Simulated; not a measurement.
Functionals compared on a O vacancy (middle of the slab) in a 2x2 cell of the 1x1 (111) surface of ceria (cut with top plane O), in the program (plane waves, PAW). The structure was relaxed with PBE; the other rows are single points on it, each with its references (the slab without the vacancy and half an O2 molecule) at the same level. Cutoff 420 eV (500 eV for r2SCAN). The points keep PBE's geometry, so the relaxation of a polaron and the settling of charge on one site are left out.

Model: 35-atom slab, 7.8 Å thick at the start (thin: gaps and levels are the slab's own), 3x3x1 mesh, Fermi-Dirac 0.01 eV, dipole correction, 8 atoms held, the rest relaxed; held to the start's symmetry, so lower structures may exist; spin-polarised from one start with parallel moments (other orders not tried), ending with about 2.0 μB a cell, with the electrons left by the vacancy spread over several Ce atoms in both runs, not localised on two as Ce3+; orders that need a larger cell were not tried, no spin-orbit, no U. The slab shows no gap on its mesh. These notes are the PBE run's. r2SCAN: The program's check for a lower electronic state was not made.

| functional | formation energy (eV) |
|---|---|
| PBE | 3.47 |
| r2SCAN | ? |

What belongs in the gaps?


- r2SCAN, formation energy (eV): 3.78

The program is a first-principles code.
